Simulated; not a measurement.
**Phonon-limited transport in Rh$_{3}$Sn$_{2}$S$_{2}$ (R-3m)**

Data:

```yaml
crystal:
  lattice:
    - [2.81392, 1.62462, 4.42565]
    - [-2.81392, 1.62462, 4.42565]
    - [0.00000, -3.24923, 4.42565]
  atoms:
    - { symbol: Sn, position: [0.00000, 0.00000, 0.00000] }
    - { symbol: Sn, position: [0.50000, 0.50000, 0.50000] }
    - { symbol: Rh, position: [0.00000, 0.00000, 0.50000] }
    - { symbol: Rh, position: [0.50000, 0.00000, 0.00000] }
    - { symbol: Rh, position: [0.00000, 0.50000, 0.00000] }
    - { symbol: S, position: [0.28858, 0.28858, 0.28858] }
    - { symbol: S, position: [0.71142, 0.71142, 0.71142] }
```

These are PBEsol, DFPT electron-phonon coupling, linearised Boltzmann equation (plane waves, PAW, scalar-relativistic) values and carry that method's errors. How the cell was made: relaxed with this functional, without spin-orbit coupling.

The resistivity at 300 K is 164 (x), 164 (y), 115 (z) μΩ·cm and the electron-phonon coupling λ is 0.87. The transport coupling λ_tr comes out as 1.23 (x), 1.23 (y), 1.18 (z) and the logarithmic mean phonon energy is 15.2 meV. The Tc for μ* = 0.10 (anisotropic Eliashberg) comes out as 9.5 K and the Tc for μ* = 0.13 (anisotropic Eliashberg) is 8.0 K.

A metal at this level (no band gap). Only scattering by harmonic phonons is included (no impurities, grain boundaries, electron-electron scattering or thermal expansion). Spin-orbit coupling is left out. Values near or above 100 μΩ·cm, or paths under about 2 nm, lie near resistivity saturation, where the Boltzmann equation overshoots. Spin fluctuations, which work against superconductivity with these elements, are left out. Halving the electron mesh (20x20x20) moves the resistivity by up to 7 % at 300 K, the coupling by up to 4 %, Tc by up to 4 %. Smearing 0.20 eV; phonons on a 3x3x3 q mesh, which this run doesn't test and which matters most at low temperature. Tc comes from the anisotropic Migdal-Eliashberg equations with μ*, a chosen number, referred to 23 meV.

Computed structure with no diffraction record at hand here (it may be known, metastable or hypothetical): Rh3Sn2S2 (R-3m).
